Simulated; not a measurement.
CdSe under a change: electrons 5.0×10^21 cm⁻³

The parent structure is CdSe in the wurtzite structure (space group P6_3mc, No. 186; a = 4.3827 Å, c = 7.1545 Å).

It is then changed as follows: 0.595 electrons added to each cell, a density of 5.0×10^21 cm⁻³, with a uniform compensating background at fixed cell and a 300 K Fermi–Dirac width.

The values are results of PBE (plane waves to 420 eV, PAW, no SOC), not measurements. Settings: 16×16×8 k-points, 0.0259 eV Fermi–Dirac smearing.

| quantity | base | changed | shift |
|---|---|---|---|
| gap between the host's bands | 0.54 eV | 0.42 eV | -0.12 eV |
| gap character | direct at Γ | direct at Γ | – |
| largest internal atomic displacement | – | 0.002 Å | – |
| Fermi level relative to the doped band's edge (positive inside the band; to 0.05 eV) | – | +2.25 eV | – |

Final structure:

```
CELL_PARAMETERS angstrom
      4.38272     0.00000     0.00000
     -2.19136     3.79554     0.00000
      0.00000     0.00000     7.15447
ATOMIC_POSITIONS crystal
  Cd 0.66667 0.33333 0.00078
  Cd 0.33333 0.66667 0.50078
  Se 0.66667 0.33333 0.62442
  Se 0.33333 0.66667 0.12442
```
Cell charge -0.595066.

Charged cell with a jellium background: band edges are those of the host's band count, and energies are not comparable with the neutral cell. Each relaxation kept the symmetry of its starting cell; stability was not tested.

The program is a first-principles code.
